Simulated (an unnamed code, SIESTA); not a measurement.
**Code comparison for NiO (P1, 4 atoms in the cell)**

Self-consistent single point, at a second geometry (atoms moved at random). First geometry:

```yaml
crystal:
  lattice:
    - [4.26945, 2.13473, 2.13473]
    - [2.13473, 4.26945, 2.13473]
    - [2.13473, 2.13473, 4.26945]
  atoms:
    - { symbol: Ni, position: [0.00000, 0.00000, 0.00000], spin: 2.0 }
    - { symbol: Ni, position: [0.50000, 0.50000, 0.50000], spin: -2.0 }
    - { symbol: O, position: [0.25000, 0.25000, 0.25000] }
    - { symbol: O, position: [0.75000, 0.75000, 0.75000] }
```
(The spins are starting values, not results.)

Second geometry:
```xyz
4
Lattice="4.2695 2.1347 2.1347 2.1347 4.2695 2.1347 2.1347 2.1347 4.2695" Properties=species:S:1:pos:R:3 pbc="T T T"
Ni     0.0326    -0.0032    -0.0007
Ni     4.2594     4.2931     4.2672
O      2.1065     2.1022     2.1625
O      6.4098     6.4162     6.3793
```
Moments meant for the start (each program seeds them in its own way; μB, in the order of the atoms Ni Ni O O): 2.0 -2.0 0.0 0.0.

Shared settings, as the unnamed code writes them: kpoints.mp_grid.grid = 9 9 9; scf.occupations.method = fermi_dirac; scf.occupations.width = 0.02 eV. Potentials and cutoffs stand in the table.

```json
[
 {"code": "unnamed code", "model": "PBE, default PAW files", "ΔF from the first geometry (meV/atom)": "2.9", "pressure (GPa)": "-9.77", "largest force (eV/Å)": "0.230", "gap on the mesh (eV)": "0.818", "cutoff": "default"},
 {"code": "SIESTA", "model": "GGA PBE, numerical atomic orbitals DZP, PseudoDojo PBE standard norm-conserving potentials (rewritten from UPF to PSML)", "ΔF from the first geometry (meV/atom)": "3.8", "pressure (GPa)": "-10.05", "largest force (eV/Å)": "0.297", "gap on the mesh (eV)": "0.802", "cutoff": "grid 350 Ry"}
]
```

Size of the force on each atom (eV/Å): Sizes of forces hide their directions.

| code | Ni1 | Ni2 | O3 | O4 |
|---|---|---|---|---|
| unnamed code | 0.197 | 0.170 | 0.230 | 0.034 |
| SIESTA | 0.249 | 0.210 | 0.297 | 0.062 |

Gaps are read on the mesh.

On the unnamed code's run: the magnetic order is the one reached from the typed start; others were not searched systematically.

The spread over the programs that give each value: ΔF from the first geometry within 0.9 meV/atom; pressure within 0.28 GPa; largest force within 0.067 eV/Å; gap on the mesh within 0.016 eV.

SIESTA uses small atom-centred bases, whose incompleteness enters pressures, forces and empty levels differently from a plane-wave cutoff. The unnamed code's pressure is given at a fixed set of plane waves, as the other plane-wave codes print theirs; with its correction for the finite basis it is -9.08 GPa (the shift of 0.69 GPa shows how far the cutoff is from converged).

The starting cell has typed, rounded lattice constants, without a prior relaxation at this level. Its lattice was rescaled by a random factor within 2.5 % of one. For this run, on top of that: atoms moved at random.

Keys are those of the unnamed code.
